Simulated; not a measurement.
Starting geometry of a relaxation of a model of amorphous Si24O49H2, as a machine-learned potential (CHGNet) left it. It is a model cell: composition and starting density were chosen by hand, and all elements were melted together.

```xyz
75
Lattice="10.2902 0.0000 0.0000 0.0000 10.2902 0.0000 0.0000 0.0000 10.2902" Properties=species:S:1:pos:R:3 pbc="T T T"
Si     1.4781     9.4580     6.4869
Si     3.6275     3.5517     2.6274
Si     1.7727     3.9063     1.2310
Si     4.3785     7.1669     9.3190
Si     7.2703     3.9817     4.4574
Si     2.1952     8.8275     3.4398
Si     4.9743     8.3263     4.4569
Si     4.5055     5.2537     5.1087
Si     4.1126    10.0592     9.9044
Si    10.2336     4.7867     5.1459
Si     0.3385     2.0497     6.5521
Si     5.9005     4.7321     9.7023
Si    10.0809    10.0988     2.5473
Si     6.3544     2.8962     1.9492
Si     0.5106     6.3045     2.4587
Si     4.4052     9.0999     7.2903
Si     8.6759     5.9699     9.0119
Si     8.4383     1.2245     4.5881
Si     9.5959     7.3091     6.4929
Si     8.7983     8.1702     1.0178
Si     3.4295     4.7998     8.0122
Si     6.9330     0.2060     0.7602
Si     7.9218     8.7052     4.2999
Si     0.6327     3.6894     8.9559
O     10.0099     5.0296     9.1118
O      1.6586     9.0253     4.9414
O      4.9010     2.5477     2.6636
O      5.3339     0.1996     0.5800
O      2.0453     3.0104     2.6226
O      8.6128     6.6749     7.5791
O      6.0901     3.5695     0.5111
O      1.4269     0.8131     6.6333
O     10.2076     2.5447     8.0496
O      7.5529    10.1858     4.8289
O      7.3067     2.3704     4.6436
O      0.1399     8.6387     6.9883
O      7.7109     0.5418     9.6541
O      4.9867     9.3078     5.7798
O      3.6157     4.8877     6.4041
O      3.7814     4.6595     3.7879
O      1.6397     7.4230     2.8354
O      9.3358     1.3432     5.9150
O      7.1248     4.0806     2.8211
O      7.3952     4.9907     9.1188
O      7.1631     1.4793     1.8059
O      0.3326     6.0987     6.0521
O      8.6138     4.5934     5.1204
O      8.6669     7.3039     9.9522
O      3.8313     8.8769     3.3981
O      2.7765     8.8849     7.2622
O      5.1101     7.7705     7.9611
O      9.3784     6.9714     2.0066
O      0.9382     3.0519     0.1419
O      5.3761     6.2152    10.2036
O      8.4953     7.6480     5.3565
O      9.4485     1.1742     3.2377
O      3.1574     6.2330     8.7581
O      7.3792     8.9751     1.2941
O      3.4136     4.2012     1.0923
O      2.0872     3.9401     8.2699
O      3.8451     8.4424    10.1656
O      0.6856     3.4019     5.6493
O      0.3349     5.2153     3.6421
O      9.8223     9.5120     1.0056
O      2.7577     0.5947    10.2308
O      1.4393    10.0642     2.6306
O      4.8279     4.1707     8.5990
O      6.0137     4.6480     5.2321
O      1.0802     5.3787     1.2610
O      6.4622     8.1684     3.7764
O      9.2772     8.9581     3.4089
O      4.6033     0.0394     8.3491
O      4.5229     6.8589     4.9555
H      8.6813     0.5677     9.7206
H      2.2962     0.3842     0.7767
```

These are PBE, scalar-relativistic without spin-orbit coupling (plane waves to 420 eV, PAW) values and carry that method's errors. Sampling: the zone centre alone; Fermi-Dirac width 0.02 eV; no spin polarisation. The cell is held.

Neighbours within Si-Si 2.60 Å, Si-O 1.90 Å, Si-H 1.70 Å, O-O 1.58 Å, O-H 1.16 Å, H-H 0.90 Å count as bonded. Two cations that share two anions don't count as bonded, nor two that share one unless they lie closer than Si-Si 2.38 Å.

Problem. What does the relaxation do?

Solution. The energy falls by 4 meV/atom in 25 steps, and the largest force component goes from 0.31 to 0.010 eV/Å. The run converged. Stress components of up to 4.5 GPa stay. Mean coordination at one set of cut-offs (metal atoms count anions alone where O, N, F or Cl are present): Si 4.00 to 4.00, O 2.00 to 2.00, H 1.00 to 1.00.

Problem. Which 6 atoms move most, and how (Å, apart from the cell's own change and a common shift)?

Solution. 
```
atom     dx     dy     dz
----  -----  -----  -----
H74   -1.15   0.49  -0.74
O48    0.60   0.01   0.05
O44    0.38  -0.01   0.43
O42   -0.25   0.40   0.21
O67    0.40   0.14  -0.19
O32   -0.24  -0.14  -0.36
```
